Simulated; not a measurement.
Defect calculation: W on the C site (W_C) in diamond

All values below come from PBE, PAW (plane waves to 420 eV). Cell: 64 sites, 2×2×2 repeats of a cell of 8 atoms; final energies on a 2×2×2 shifted mesh. Site at the start: the C site. Charged cells carry a point-charge image correction with potential alignment at far atoms. Dielectric constants: PBE linear response of the host. Host gap at this level: 4.13 eV. These values are not converged in cell size to better than tenths of an eV. Levels are measured in PBE's own, too narrow, gap. Spin–orbit coupling is left out, which matters for these heavy elements. Each state is the lowest found from its start.

Formation energies E_f are given with the Fermi level at the valence-band maximum. Chemical conditions: impurity bounded by its compound with the host (Δμ(C) = 0.14 eV, Δμ(W) = -0.43 eV, bounded by hexagonal WC; only phases computed here count, gases as isolated molecules at 0 K). Reference phases: C: graphite, W: bcc W.

Charges with a result: +2, +1, 0, −1. Others weren't obtained, and one of them could lie lower, also by skipping a charge.

```
charge         moment (μB)  point group  largest move off a lattice site (Å)  image correction with alignment (eV)  E_f, impurity bounded by its compound with the host (eV)  above the lowest spin state (eV)
------  ------------------  -----------  -----------------------------------  ------------------------------------  --------------------------------------------------------  --------------------------------
+2†     not spin-polarised            –                                 0.31                                  3.29                                                         –                              0.00
+1†                    1.0            –                                 0.32                                  1.24                                                         –                              0.00
0                      2.0           Td                                 0.32                                  0.00                                                     14.44                              0.00
0†      not spin-polarised            –                                 0.32                                  0.00                                                     15.08                              0.64
−1†                    1.0            –                                 0.32                                 -0.40                                                         –                              0.00
−1†                    1.0            –                                 0.32                                 -0.40                                                         –                              0.00
```

† Not settled in this cell, so no level is given: charge +2: a large or scattered potential alignment, level within 0.1 eV of a band edge or past it, an image correction of 3.3 eV; charge +1: a large or scattered potential alignment; charge −1: a large or scattered potential alignment. The neutral state without spin polarisation isn't settled either: its 0.64 eV is the cost of leaving out spin polarisation, not a singlet–triplet splitting.

Point groups are those of the whole cell at tolerances of 0.03 and 0.1 Å ("near" where only the looser one holds); none is given for unsettled states.

Starting moments that weren't kept: charge −1 began with 3 μB and ended with 1.0.

All states together cost very roughly 18 core-minutes.
